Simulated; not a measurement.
```cif
data_CsI
_chemical_formula_sum 'Cs1 I1'
_space_group_name_H-M_alt 'Pm-3m'
_space_group_IT_number 221
_space_group_name_Hall '-P 4 2 3'
_cell_length_a 4.50705
_cell_length_b 4.50705
_cell_length_c 4.50705
_cell_angle_alpha 90.000
_cell_angle_beta 90.000
_cell_angle_gamma 90.000
loop_
_atom_site_label
_atom_site_type_symbol
_atom_site_symmetry_multiplicity
_atom_site_Wyckoff_symbol
_atom_site_fract_x
_atom_site_fract_y
_atom_site_fract_z
_atom_site_occupancy
Cs1 Cs 1 a 0.00000 0.00000 0.00000 1
I1 I 1 b 0.50000 0.50000 0.50000 1
```

Levels: band masses from PBEsol with spin-orbit coupling, rigid bands; dielectric response and phonons from LDA in a smaller cell, a = 4.401 Å.

Problem. How strongly do carriers couple to polar optical modes here, and what mobility does that allow at 300 K?

Solution. electrons: mass 0.28 mₑ, α = 2.3, about 54 cm²/(V·s) by Feynman's variational polaron with Hellwarth and Biaggio's mobility; holes: mass 1.49 mₑ, α = 5.3, about 2.7 cm²/(V·s) by Feynman's variational polaron with Hellwarth and Biaggio's mobility (ε∞ 3.7, static ε 7.0, LO 11.7 meV).

Model: isotropic Fröhlich coupling of one parabolic band to one effective longitudinal optical (LO) phonon, from the dielectric constants and phonon modes at the zone centre, chosen so that α equals the sum over the polar modes. Self-trapping is left out: in alkali halides such as CsI, holes localise on a pair of halide ions (V_K centres) and move by hopping, so the hole figure is only what this large-polaron model gives, not a mobility to expect in the crystal. Acoustic, nonpolar, intervalley and impurity scattering are left out too, and they lower the mobility further; with several valleys or bands the averaged mass is a rough stand-in. Semilocal functionals tend to overestimate ε∞, which makes α low and the mobility high.
